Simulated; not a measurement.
## AgI (Fm-3m, No. 225, 2 atoms in the cell; start mp-22919; rock salt, the high-pressure phase; at ambient conditions AgI is wurtzite or zincblende): smallest direct gap on the k points sampled by level of theory

No measured value is used here.

```csv
level (code),value (eV)
LDA,2.35
PBEsol,2.48
HSE06,3.73
HSE06+SOC,3.33
PBE0,4.38
```

At these levels the smallest gap is indirect and lower: LDA 0.28, PBEsol 0.38, HSE06 1.60, HSE06+SOC 1.31, PBE0 2.27 eV. Computed values are for a static lattice. Levels without +SOC have no spin–orbit coupling; where heavier elements are present it shifts gaps, mostly down, and can invert bands.  Values are at the PBEsol cell. Cutoffs and k meshes differ between the levels. The program's density-functional and Hartree–Fock values are scalar-relativistic unless marked +SOC, with PAW data made under PBE.

A start named mp-… is a Materials Project structure, which need not be a measured phase.

The program is a code for electronic structure.
